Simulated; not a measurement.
Start from NaI in the rock salt structure (space group Fm-3m, No. 225; a = 6.528 Å). Axes: x, y, z lie along the cube axes.

Structures relaxed with PBE (PAW, no spin-orbit coupling).

Base:

Simulated powder pattern, Cu Kα1, λ = 1.54056 Å (kinematic, ideal powder, no thermal factors, no anomalous dispersion; the 8 strongest lines at most, above 2 %, up to 2θ = 90°):

| 2θ (°) | I/Imax (%) | hkl |
|---|---|---|
| 23.59 | 87 | (111) |
| 27.30 | 100 | (200) |
| 38.99 | 76 | (220) |
| 46.08 | 43 | (311) |
| 48.25 | 27 | (222) |
| 61.90 | 18 | (331) |
| 63.70 | 34 | (420) |
| 70.63 | 25 | (422) |

Modification: biaxial strain +3.00 %, plane normal [001], relaxed out of plane (Cartesian); in-plane vectors clamped, the third vector and the atoms free.

After the change:

Simulated powder pattern, Cu Kα1, λ = 1.54056 Å (kinematic, ideal powder, no thermal factors, no anomalous dispersion; the 8 strongest lines at most, above 2 %, up to 2θ = 90°):

```tsv
2θ (°)	d (Å)	I/Imax (%)	hkl
23.25	3.823	100	(111)
26.49	3.362	80	(200)
27.72	3.215	36	(002)
37.81	2.377	31	(220)
38.72	2.324	58	(202)
44.86	2.019	34	(311)
47.53	1.911	32	(222)
68.88	1.362	20	(422)
```

The indices refer to the base's conventional cell; one index is shown for lines that coincide. The space group is now I4/mmm (No. 139).

No phonon test of stability was made.
